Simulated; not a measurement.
# Defect calculation: B on the Si site + O vacancy (B_Si+V_O) in metastable alpha cristobalite

All values below come from PBE, PAW (plane waves to 420 eV). A supercell of 96 sites (2×2×2 repeats of a cell of 12 atoms) was used; the energies come from a 2×2×2 shifted sampling of its zone. Sites at the start: the Si site; O 1.62 Å away. Charged cells carry a point-charge image correction with potential alignment at far atoms. Dielectric constants: PBE linear response of the host. Host gap at this level: 5.51 eV. These values are not converged in cell size to better than tenths of an eV. PBE underestimates the host's gap, which shifts levels and can delocalise carriers. Spin–orbit coupling is left out. Each state is the lowest found from its start.

Formation energies E_f are given with the Fermi level at the valence-band maximum. Chemical conditions: O-rich (Δμ(O) = 0.00 eV, Δμ(Si) = -8.35 eV, Δμ(B) = -5.92 eV, bounded by B2O3 (P3_121); only phases computed here count, gases as isolated molecules at 0 K). Reference phases: B: alpha boron, O: O2 molecule in a box, Si: silicon.

The name describes the start; the neighbours show where the atoms ended.

Charges with a result: +1, 0. Others weren't obtained, and one of them could lie lower, also by skipping a charge.

| charge | moment (μB) | largest move off a lattice site (Å) | neighbours of the last B atom of the defect at the end (Å) | image correction with alignment (eV) | E_f, O-rich (eV) |
|---|---|---|---|---|---|
| +1 | not spin-polarised | 0.84 | O 1.37, O 1.38, O 1.38, Si 2.87, Si 2.88, Si 2.91 | 0.22 | 1.91 |
| 0 | 1.0 | 1.17 | O 1.37, O 1.38, O 1.38, Si 2.83, Si 2.87, Si 2.91, O 3.23 | 0.00 | 4.21 |

Transition levels above the valence-band maximum: ε(+1/0) = 2.30 eV. On the lower envelope of the bound states, inside the gap: (+1/0) at 2.30 eV.

Flagged in the runs: a host whose relaxation on this sampling wasn't shown to rest, a strain field that reaches the edge of the cell.

All states together cost very roughly 4 core-hours.
